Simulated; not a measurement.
Ti3Hg: pressure series

The reference is Ti3Hg in the A15 (Cr3Si type) structure (space group Pm-3n, No. 223; a = 5.120 Å).

Cell and atoms are relaxed at each pressure.

All numbers come from PBEsol (plane waves to 420 eV, PAW, scalar-relativistic without spin-orbit coupling).

Notes on the quantities. enthalpy: H = E + PV relative to the base's energy.

| variant | volume per atom | enthalpy |
|---|---|---|
| base | 16.78 Å³ | – |
| pressure −2 GPa | 17.05 Å³ | -0.21 eV/atom |
| pressure −1 GPa | 16.91 Å³ | -0.11 eV/atom |
| pressure 0.3 GPa | 16.74 Å³ | +0.03 eV/atom |
| pressure 0.7 GPa | 16.69 Å³ | +0.07 eV/atom |
| pressure 1.5 GPa | 16.60 Å³ | +0.16 eV/atom |
| pressure 3 GPa | 16.42 Å³ | +0.31 eV/atom |
| pressure 5 GPa | 16.20 Å³ | +0.51 eV/atom |
| pressure 7.5 GPa | 15.95 Å³ | +0.76 eV/atom |
| pressure 10 GPa | 15.71 Å³ | +1.01 eV/atom |

Load acts through the strain it causes; cell and atoms are relaxed under it. Whether these cells are dynamically stable was not tested. Competing high-pressure phases were not computed. All final runs are without spin polarisation.

The program is a first-principles code.
